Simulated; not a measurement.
Step 1 of the relaxation of Al vacancy + Ti on the Al site in fcc Al, charge 0: positions (Å) and forces (eV/Å). Method: PBE, PAW (plane waves to 420 eV). 4×4×4 shifted k-points, no spin polarisation. The relaxation began from host sites. No random moves were made, so the site's symmetry is held.

```
107
Lattice="12.1259 0.0000 0.0000 0.0000 12.1259 0.0000 0.0000 0.0000 12.1259" Properties=species:S:1:pos:R:3:forces:R:3 pbc="T T T"
Ti     0.0000     2.0210     2.0210    0.0000    0.0788    0.0788
Al     2.0210     0.0000     2.0210   -0.2154    0.0957   -0.1728
Al     2.0210     2.0210     0.0000   -0.2154   -0.1728    0.0957
Al     0.0000     0.0000     4.0420    0.0000    0.1253   -0.1691
Al     0.0000     2.0210     6.0629    0.0000   -0.0027    0.0811
Al     2.0210     0.0000     6.0629   -0.0214    0.0300    0.0077
Al     2.0210     2.0210     4.0420   -0.1323    0.0008   -0.1240
Al     0.0000     0.0000     8.0839    0.0000    0.0192    0.0492
Al     0.0000     2.0210    10.1049    0.0000   -0.1556    0.1864
Al     2.0210     0.0000    10.1049   -0.1638   -0.0193    0.1405
Al     2.0210     2.0210     8.0839   -0.0013    0.0054   -0.0098
Al     0.0000     4.0420     0.0000    0.0000   -0.1691    0.1253
Al     0.0000     6.0629     2.0210    0.0000    0.0811   -0.0027
Al     2.0210     4.0420     2.0210   -0.1323   -0.1240    0.0008
Al     2.0210     6.0629     0.0000   -0.0214    0.0077    0.0300
Al     0.0000     4.0420     4.0420    0.0000   -0.1368   -0.1368
Al     0.0000     6.0629     6.0629    0.0000    0.0072    0.0072
Al     2.0210     4.0420     6.0629   -0.0334   -0.0290    0.0055
Al     2.0210     6.0629     4.0420   -0.0334    0.0055   -0.0290
Al     0.0000     4.0420     8.0839    0.0000   -0.0193    0.0204
Al     0.0000     6.0629    10.1049    0.0000    0.0017   -0.0151
Al     2.0210     4.0420    10.1049   -0.0258   -0.0197   -0.0187
Al     2.0210     6.0629     8.0839    0.0006    0.0016   -0.0021
Al     0.0000     8.0839     0.0000    0.0000    0.0492    0.0192
Al     0.0000    10.1049     2.0210    0.0000    0.1864   -0.1556
Al     2.0210     8.0839     2.0210   -0.0013   -0.0098    0.0054
Al     2.0210    10.1049     0.0000   -0.1638    0.1405   -0.0193
Al     0.0000     8.0839     4.0420    0.0000    0.0204   -0.0193
Al     0.0000    10.1049     6.0629    0.0000   -0.0151    0.0017
Al     2.0210     8.0839     6.0629    0.0006   -0.0021    0.0016
Al     2.0210    10.1049     4.0420   -0.0258   -0.0187   -0.0197
Al     0.0000     8.0839     8.0839    0.0000    0.0143    0.0143
Al     0.0000    10.1049    10.1049    0.0000    0.1758    0.1758
Al     2.0210     8.0839    10.1049    0.0099   -0.0179   -0.0067
Al     2.0210    10.1049     8.0839    0.0099   -0.0067   -0.0179
Al     4.0420     0.0000     0.0000   -0.0089    0.0216    0.0216
Al     4.0420     2.0210     2.0210    0.0829    0.0009    0.0009
Al     6.0629     0.0000     2.0210    0.0000    0.0147   -0.0013
Al     6.0629     2.0210     0.0000    0.0000   -0.0013    0.0147
Al     4.0420     0.0000     4.0420   -0.0073    0.0357   -0.0564
Al     4.0420     2.0210     6.0629    0.0038   -0.0040    0.0082
Al     6.0629     0.0000     6.0629    0.0000   -0.0048    0.0035
Al     6.0629     2.0210     4.0420    0.0000   -0.0092   -0.0168
Al     4.0420     0.0000     8.0839   -0.0247   -0.0035    0.0168
Al     4.0420     2.0210    10.1049    0.0063    0.0010    0.0019
Al     6.0629     0.0000    10.1049    0.0000   -0.0023    0.0052
Al     6.0629     2.0210     8.0839    0.0000   -0.0072   -0.0019
Al     4.0420     4.0420     0.0000   -0.0073   -0.0564    0.0357
Al     4.0420     6.0629     2.0210    0.0038    0.0082   -0.0040
Al     6.0629     4.0420     2.0210    0.0000   -0.0168   -0.0092
Al     6.0629     6.0629     0.0000    0.0000    0.0035   -0.0048
Al     4.0420     4.0420     4.0420    0.0061   -0.0226   -0.0226
Al     4.0420     6.0629     6.0629   -0.0287   -0.0239   -0.0239
Al     6.0629     4.0420     6.0629    0.0000    0.0032   -0.0017
Al     6.0629     6.0629     4.0420    0.0000   -0.0017    0.0032
Al     4.0420     4.0420     8.0839    0.0095    0.0097   -0.0037
Al     4.0420     6.0629    10.1049   -0.0306   -0.0189    0.0287
Al     6.0629     4.0420    10.1049    0.0000   -0.0002   -0.0068
Al     6.0629     6.0629     8.0839    0.0000   -0.0597    0.0181
Al     4.0420     8.0839     0.0000   -0.0247    0.0168   -0.0035
Al     4.0420    10.1049     2.0210    0.0063    0.0019    0.0010
Al     6.0629     8.0839     2.0210    0.0000   -0.0019   -0.0072
Al     6.0629    10.1049     0.0000    0.0000    0.0052   -0.0023
Al     4.0420     8.0839     4.0420    0.0095   -0.0037    0.0097
Al     4.0420    10.1049     6.0629   -0.0306    0.0287   -0.0189
Al     6.0629     8.0839     6.0629    0.0000    0.0181   -0.0597
Al     6.0629    10.1049     4.0420    0.0000   -0.0068   -0.0002
Al     4.0420     8.0839     8.0839   -0.0628   -0.0009   -0.0009
Al     4.0420    10.1049    10.1049    0.0114    0.0055    0.0055
Al     6.0629     8.0839    10.1049    0.0000    0.0084    0.0716
Al     6.0629    10.1049     8.0839    0.0000    0.0716    0.0084
Al     8.0839     0.0000     0.0000    0.0089    0.0216    0.0216
Al     8.0839     2.0210     2.0210   -0.0829    0.0009    0.0009
Al    10.1049     0.0000     2.0210    0.2154    0.0957   -0.1728
Al    10.1049     2.0210     0.0000    0.2154   -0.1728    0.0957
Al     8.0839     0.0000     4.0420    0.0073    0.0357   -0.0564
Al     8.0839     2.0210     6.0629   -0.0038   -0.0040    0.0082
Al    10.1049     0.0000     6.0629    0.0214    0.0300    0.0077
Al    10.1049     2.0210     4.0420    0.1323    0.0008   -0.1240
Al     8.0839     0.0000     8.0839    0.0247   -0.0035    0.0168
Al     8.0839     2.0210    10.1049   -0.0063    0.0010    0.0019
Al    10.1049     0.0000    10.1049    0.1638   -0.0193    0.1405
Al    10.1049     2.0210     8.0839    0.0013    0.0054   -0.0098
Al     8.0839     4.0420     0.0000    0.0073   -0.0564    0.0357
Al     8.0839     6.0629     2.0210   -0.0038    0.0082   -0.0040
Al    10.1049     4.0420     2.0210    0.1323   -0.1240    0.0008
Al    10.1049     6.0629     0.0000    0.0214    0.0077    0.0300
Al     8.0839     4.0420     4.0420   -0.0061   -0.0226   -0.0226
Al     8.0839     6.0629     6.0629    0.0287   -0.0239   -0.0239
Al    10.1049     4.0420     6.0629    0.0334   -0.0290    0.0055
Al    10.1049     6.0629     4.0420    0.0334    0.0055   -0.0290
Al     8.0839     4.0420     8.0839   -0.0095    0.0097   -0.0037
Al     8.0839     6.0629    10.1049    0.0306   -0.0189    0.0287
Al    10.1049     4.0420    10.1049    0.0258   -0.0197   -0.0187
Al    10.1049     6.0629     8.0839   -0.0006    0.0016   -0.0021
Al     8.0839     8.0839     0.0000    0.0247    0.0168   -0.0035
Al     8.0839    10.1049     2.0210   -0.0063    0.0019    0.0010
Al    10.1049     8.0839     2.0210    0.0013   -0.0098    0.0054
Al    10.1049    10.1049     0.0000    0.1638    0.1405   -0.0193
Al     8.0839     8.0839     4.0420   -0.0095   -0.0037    0.0097
Al     8.0839    10.1049     6.0629    0.0306    0.0287   -0.0189
Al    10.1049     8.0839     6.0629   -0.0006   -0.0021    0.0016
Al    10.1049    10.1049     4.0420    0.0258   -0.0187   -0.0197
Al     8.0839     8.0839     8.0839    0.0628   -0.0009   -0.0009
Al     8.0839    10.1049    10.1049   -0.0114    0.0055    0.0055
Al    10.1049     8.0839    10.1049   -0.0099   -0.0179   -0.0067
Al    10.1049    10.1049     8.0839   -0.0099   -0.0067   -0.0179
```

The cell's energy here lies 0.14 eV above the relaxed end, reached after 3 steps.
